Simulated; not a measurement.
## V5Si3 under a change: isotropic strain −1.31 %

Start from V$_{5}$Si$_{3}$ (space group I4/mcm, No. 140; a = 9.309 Å, c = 4.677 Å).

Now apply this change: the cell is scaled by 0.9869 in all directions, atoms relaxed at fixed cell.

Computed with PBEsol, PAW, 420 eV (scalar-relativistic without spin-orbit coupling). k-mesh 9×9×9 (Γ-centred); smearing 0.05 eV (Fermi–Dirac).

The volume per atom falls by 0.491 Å³, from 12.67 Å³ to 12.17 Å³ and the space group is still I4/mcm (No. 140). The energy increases by 13 meV/atom and the pressure (mean of the normal stresses, compression positive) goes from zero to 8.9 GPa. The band gap remains zero.

Cost of the whole job for the changed cell (relaxation, final SCF and bands): about 2.4 core-minutes (a rough figure).

Whether these cells are dynamically stable was not tested. Starting moments died away, wholly or in part, for the base; another magnetic solution may exist. The final runs are not spin-polarised.
